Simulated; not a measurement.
**Generalised stacking-fault line: AgCl (rock salt), {111} plane, cut in the gap of 1.62 Å between Ag and Cl layers, slip along 1/2<110>**

Calculation: PBE (plane waves to 420 eV, PAW).

One fault in a tilted periodic cell of 12 layers (19.439 Å high, held); atoms relax along the normal alone, which with the held height raises the peaks somewhat. Slip vector 3.968 Å long. k-points: Γ-centred 8×8×2 mesh; occupations: Fermi-Dirac, 0.050 eV; spin polarisation not allowed. Scalar-relativistic, no spin-orbit coupling.

```
fraction of slip | γ (mJ/m²)
    0.000 |  0
    0.083 | #### 20
    0.167 | ############ 63
    0.250 | #################### 103
    0.333 | ########################## 133
    0.417 | ############################# 149
    0.500 | ############################## 155
    0.583 | ############################# 149
    0.667 | ########################## 133
    0.750 | #################### 103
    0.833 | ############ 63
    0.917 | #### 20
```

| Item | Value |
|---|---|
| highest fault energy on the line | 155 mJ/m² at 0.50 of the slip |
| inner minima (faults that can rest on this line) | none on the points computed |
| steepest rise (ideal shear stress of rigid slip, from neighbouring points) | 1.3 GPa |
| pressure of the held cell at the peak | 1.09 GPa |
